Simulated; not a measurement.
Ti under load, kept in the hcp phase (space group P6_3/mmc), though at this pressure the stable phase is hexagonal ω-Ti; PBEsol, DFPT electron-phonon coupling, linearised Boltzmann equation. Condition of this run: hydrostatic pressure 15 GPa (the target of the relaxation). Phonon-limited resistivity 39.4 μΩ·cm at 300 K along z (a = (2.79, 0.00, 0.00) Å; b = (-1.40, 2.42, 0.00) Å; c = (0.00, 0.00, 4.45) Å), 54.1 μΩ·cm at 400 K, current-weighted mean free path 2.7 nm, Drude plasma energy 4.45 eV.

Problem. What temperature coefficient of resistance follows, and how does it compare with 1/T?

Solution. (ρ₄₀₀ − ρ₃₀₀)/(100 K × ρ₃₀₀) = 3.73×10⁻³ K⁻¹, against 1/T = 3.33×10⁻³ K⁻¹ for a resistivity proportional to T. It lies higher because phonons are still being populated at 300 K; impurities would add a constant and lower it.

Problem. Estimate the electronic thermal conductivity at 300 K by the Wiedemann-Franz law (L₀ = 2.44×10⁻⁸ W·Ω/K²).

Solution. L₀T/ρ = 2.44×10⁻⁸ × 300/(39.4×10⁻⁸) = 18.6 W/(m·K). Inelastic scattering puts the true Lorenz number somewhat under L₀ near and below the Debye temperature.

Problem. What is the classical skin depth at 10 GHz (nonmagnetic, μ₀ = 1.257×10⁻⁶ H/m)?

Solution. δ = √(ρ/(π f μ₀)) = 3160 nm.

A metal at this level (no band gap). Only scattering by harmonic phonons is included (no impurities, grain boundaries, electron-electron scattering or thermal expansion). Spin-orbit coupling is left out. Halving the electron mesh (36x36x20) moves the resistivity by up to 3 % at 300 K, the mean free path by up to 3 %. Smearing 0.20 eV; phonons on a 6x6x3 q mesh, which this run doesn't test.
